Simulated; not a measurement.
## Brucite Mg(OH)2 (model structure): equilibrium lattice constant a by level of theory

No measured value is used here.

```json
[
 {"level (code)": "LDA", "value (Å)": "3.099"},
 {"level (code)": "PBE", "value (Å)": "3.191"},
 {"level (code)": "PBE-D4", "value (Å)": "3.167"},
 {"level (code)": "r²SCAN-D4", "value (Å)": "(withheld)"},
 {"level (code)": "HSE06", "value (Å)": "3.150"}
]
```

**Question.** Fill in the missing entries.

**Answer.** 
- r²SCAN-D4, value (Å): 3.135

PBE-D4, r²SCAN-D4: a distance lies near a switch of the dispersion term, which can move the cell. K meshes differ between the levels. The program's density-functional and Hartree–Fock values are scalar-relativistic unless marked +SOC, with PAW data made under PBE.

A model structure was made by putting elements into a prototype or built by hand; here it ended with the formula and space group of a phase in our tables.
